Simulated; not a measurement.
A structure of (Ga,Ir)2O3 alloy cell GaIr7O12 (corundum start) off equilibrium:

```
CELL_PARAMETERS angstrom
      2.69361    -4.66807    -0.00560
      2.69354     1.56271     4.38779
     -5.38645    -3.10483     4.38082
ATOMIC_POSITIONS crystal
  Ir 0.00004 0.31992 0.15866
  Ir 0.50046 0.80725 0.65530
  Ir 0.99589 0.69155 0.84778
  Ir 0.50416 0.18817 0.34236
  Ga 0.00090 0.75248 0.37200
  Ir 0.49690 0.19322 0.84906
  Ir 0.99824 0.31094 0.64776
  Ir 0.50126 0.79338 0.15507
  O  0.83899 0.33772 0.40488
  O  0.33922 0.83276 0.91198
  O  0.16276 0.65810 0.58310
  O  0.66651 0.15414 0.08695
  O  0.82168 0.00736 0.75418
  O  0.32216 0.48469 0.24465
  O  0.17693 0.99492 0.24279
  O  0.67477 0.49485 0.74685
  O  0.33967 0.16475 0.58616
  O  0.84013 0.64994 0.08813
  O  0.66205 0.82794 0.41079
  O  0.15728 0.33593 0.91155
```

These are PBE (plane waves to 420 eV, PAW) values and carry that method's errors. Spin–orbit coupling is left out. Its k-point mesh 5×4×3, Fermi–Dirac width 0.01 eV.

### Question
What forces act on the atoms (eV/Å, in the order given), and what is the pressure?

### Answer
| atom | Fx | Fy | Fz |
|---|---|---|---|
| Ir1 | 0.109 | 0.031 | -1.055 |
| Ir2 | -0.193 | -0.188 | -1.843 |
| Ir3 | -0.196 | -0.271 | 1.702 |
| Ir4 | 0.193 | 0.240 | 1.617 |
| Ga5 | 0.101 | -0.001 | -0.677 |
| Ir6 | 0.109 | -0.043 | 1.942 |
| Ir7 | -0.138 | 0.048 | -2.443 |
| Ir8 | 0.161 | -0.133 | -2.633 |
| O9 | 0.504 | 0.176 | 0.353 |
| O10 | 0.784 | 0.131 | 0.188 |
| O11 | -0.812 | -0.033 | 0.374 |
| O12 | -1.093 | -0.017 | 0.283 |
| O13 | -0.535 | 0.792 | -0.386 |
| O14 | -0.274 | 0.071 | 0.745 |
| O15 | 0.263 | -0.731 | 0.406 |
| O16 | 0.578 | -0.748 | 0.304 |
| O17 | -0.448 | -0.752 | -0.161 |
| O18 | -0.074 | -0.366 | 0.768 |
| O19 | 0.328 | 0.897 | 0.431 |
| O20 | 0.630 | 0.901 | 0.085 |

Pressure: 3.28 GPa.
